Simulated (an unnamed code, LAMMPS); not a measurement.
**Crystalline Si, 1000 atoms, one frame of classical dynamics at 1600 K, cell scaled from the potential's lattice parameter to the PBE one and held**

Cell 27.35 × 27.35 × 27.35 Å, Si1000, 1000 atoms. Prepared with modified Tersoff potential of Kumagai et al. (Si.tersoff.mod) (LAMMPS): 30 ps at 1600 K at fixed volume, last frame. 

All values below come from PBE, support functions at accuracy medium on the grid of 420 eV (PAW; the unnamed code).

Basis: localised support functions (accuracy medium) on a full density matrix. k-points: zone centre alone; occupations: Fermi-Dirac, 0.14 eV; spin polarisation not allowed. Spin-orbit coupling is left out.

```yaml
energy of this one frame (with the electrons' smearing term) over the static perfect crystal, per atom: 0.189 eV/atom
electronic_character_of_the_cell: no gap resolved at this smearing
coordination (neighbours within 2.729 Å): 4.0 % 3-fold, 96.0 % 4-fold
Si-Si bonds, mean ± spread: 2.385 ± 0.115 Å
bond angles, mean ± spread: 109.2° ± 7.8°
pressure (static part): 0.59 GPa
cost_of_the_final_run: around 2.5 core-hours (rough), 13 SCF iterations, 19 GiB
```
